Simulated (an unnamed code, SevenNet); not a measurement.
For CsICl₂ (R-3m, No. 166, 4 atoms in the primitive cell, a and c given for the hexagonal cell; start mp-22990), the machine-learned potential SevenNet-l3i5 (trained on PBE and PBE+U data) gives:

| Item | Value |
|---|---|
| lattice constant a | 6.611 Å |
| c axis length | 12.347 Å |

Problem. What does PBEsol (unnamed code, PAW) give for the same quantities?

Solution. 
- lattice constant a: 6.219 Å (decreases by 5.9 %)
- lattice parameter c: 12.322 Å (decreases by 0.2 %)

Changes are worked out from the printed values.

Unless a cell is named, each level is at its own relaxed cell (SevenNet-l3i5 38.94, PBEsol 34.39 Å³/atom).

Caveats: the relaxation could not lower the start's symmetry, so the cell can be a saddle point above a distorted one (SevenNet-l3i5, PBEsol). The unnamed code's density-functional and Hartree–Fock values are scalar-relativistic unless marked +SOC, with PAW data made under PBE.

A start named mp-… is a Materials Project structure, which need not be a measured phase.
